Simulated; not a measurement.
The parent structure is KNbO3 in the cubic perovskite structure (space group Pm-3m, No. 221; a = 3.986 Å).

Levels (PAW): PBEsol (420 eV, no spin-orbit coupling); r2SCAN (500 eV, no SOC).

Its gap is 1.53 eV with PBEsol and 1.97 eV with r2SCAN.

Modification: the cell is scaled by 1.0132 in all directions, atoms relaxed at fixed cell.

With PBEsol the gap becomes 1.45 eV.

If the r2SCAN correction stayed the same, what would the r2SCAN gap be, and what does the r2SCAN run give?

A rigid correction of +0.44 eV gives 1.89 eV. The r2SCAN run gives 1.87 eV, so the two effects roughly add.

Single points use the geometry relaxed with PBEsol. The cells carry an imposed strain or load. No phonon test of stability was made. Many cubic perovskites are stable only at high temperature; tilts and polar distortions were not tested. This is not the structure that KNbO3 has at room temperature and ambient pressure.
